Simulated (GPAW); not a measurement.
GPAW run on PbF₄ (I4/mmm, 5 atoms in the cell): self-consistent single point.

Method: PBEsol, GPAW PAW datasets PBEsol (made by gpaw-setup) (plane waves; GPAW).

The change in words: lattice scaled by 0.98. Reference geometry:
```
CELL_PARAMETERS angstrom
     -2.17509     2.17509     3.98494
      2.17509    -2.17509     3.98494
      2.17509     2.17509    -3.98494
ATOMIC_POSITIONS crystal
  Pb 0.00000 0.00000 0.00000
  F  0.74815 0.74815 0.00000
  F  0.25185 0.25185 0.00000
  F  0.50000 0.00000 0.50000
  F  0.00000 0.50000 0.50000
```

Reference input (self-consistent single point, DFT PBEsol, plane waves, GPAW PAW datasets PBEsol (made by gpaw-setup)): mode = pw; ecut = 950 eV; xc = PBEsol; kpts = 6 6 6; mesh shift (steps) = 0 0 0; occupations.name = fixed-uniform; nbands = -6; convergence.density = 1e-05 e/electron; convergence.bands = -4; symmetry.symmorphic = false; symmetry.tolerance = 0.0005; maxiter = 120. This run's input differs from it in these lines:

```diff
@@ -5,5 +5,5 @@
 atoms = Atoms(['Pb', 'F', 'F', 'F', 'F'],
-              cell=[[-2.175087, 2.175087, 3.984936],
-                    [2.175087, -2.175087, 3.984936],
-                    [2.175087, 2.175087, -3.984936]],
+              cell=[[-2.131585, 2.131585, 3.905237],
+                    [2.131585, -2.131585, 3.905237],
+                    [2.131585, 2.131585, -3.905237]],
               scaled_positions=[[0.000000, 0.000000, 0.000000],
```

Log, with long lists cut:

```
     iter     time        total  log10-change:
                         energy   eigst   dens
iter:   1 --:--:--   -23.951188   +0.23
iter:   2 --:--:--   -23.328784   -0.73  -1.08
iter:   3 --:--:--   -21.539026   -0.25  -1.13
iter:   4 --:--:--   -21.682094   -0.58  -1.43
iter:   5 --:--:--   -21.457224   -1.10  -1.59
iter:   6 --:--:--   -21.454576   -2.97  -2.13
iter:   7 --:--:--   -21.451615c  -1.86  -2.19
iter:   8 --:--:--   -21.427003   -2.09  -2.12
iter:   9 --:--:--   -21.427361   -4.19  -2.71
iter:  10 --:--:--   -21.427401c  -3.41  -2.69
iter:  11 --:--:--   -21.426996c  -3.58  -3.04
iter:  12 --:--:--   -21.426921c  -5.12  -3.41
iter:  13 --:--:--   -21.426907c  -6.55  -3.54
iter:  14 --:--:--   -21.426885c  -5.79  -3.56
   [... 6 lines left out ...]
iter:  21 --:--:--   -21.426870c  -6.32  -3.93
iter:  22 --:--:--   -21.426870c  -7.10  -3.98
iter:  23 --:--:--   -21.426869c  -6.35  -4.02
iter:  24 --:--:--   -21.426869c  -7.21  -4.26
iter:  25 --:--:--   -21.426869c  -7.98c -4.33
iter:  26 --:--:--   -21.426869c  -7.69c -4.37
iter:  27 --:--:--   -21.426869c  -8.00c -4.70
iter:  28 --:--:--   -21.426869c  -7.88c -4.80
iter:  29 --:--:--   -21.426869c  -8.62c -5.06c
Converged after 29 iterations.

Dipole moment: (0.000000, -0.000000, 0.000000) |e|*Ang

Energy contributions relative to reference atoms: (reference = -577947.046840)

Kinetic:        +43.541887
Potential:      -38.795223
External:        +0.000000
XC:             -25.779792
Entropy (-ST):   +0.000000
Local:           -0.393740
SIC:             +0.000000
--------------------------
Free energy:    -21.426869
Extrapolated:   -21.426869

Showing only first 2 kpts
 Kpt  Band  Eigenvalues  Occupancy
  0    19     -0.44257    2.00000
  0    20     -0.44257    2.00000
  0    21      1.91636    0.00000
  0    22     11.06311    0.00000

  1    19     -0.80144    2.00000
  1    20     -0.43925    2.00000
  1    21      2.56357    0.00000
  1    22     10.78694    0.00000

Fermi level: 0.83678

Gap: 2.159 eV
Transition (v -> c):
   [... lines left out ...]
Direct gap: 2.359 eV
   [... lines left out ...]
Energy (eV): -21.426869

Forces in eV/Ang:
  0 Pb    0.00000    0.00000   -0.00000
  1 F    -0.00000   -0.00000   -0.05288
  2 F    -0.00000   -0.00000    0.05288
  3 F     0.00000    0.00000   -0.00000
  4 F    -0.00000    0.00000    0.00000

Stress tensor:
    -0.005625     0.000000     0.000000
     0.000000    -0.005625    -0.000000
     0.000000    -0.000000    -0.004046
Stress (GPa, Voigt): [-0.9012 -0.9012 -0.6483 -0.      0.      0.    ]
```

The run converged in 29 iterations. GPAW prints stress with tension positive. Against the reference run the free energy goes down by 4.3 meV/atom, the largest force goes from 0.733 to 0.053 eV/Å and the gap on the mesh goes from 1.776 to 2.159 eV.

At such cutoffs GPAW's stress carries a finite-basis (Pulay) error, which enters relaxed cells too; its log prints stress with tension positive.

The starting cell comes from a database of computed structures (which also holds hypothetical and non-ambient phases and stackings), without a prior relaxation at this level. Its lattice was rescaled by a random factor within 2.5 % of one. For this run, on top of that: lattice scaled by 0.98. Spin-orbit coupling is off.

Cost on one core of a shared machine: roughly 3 min.
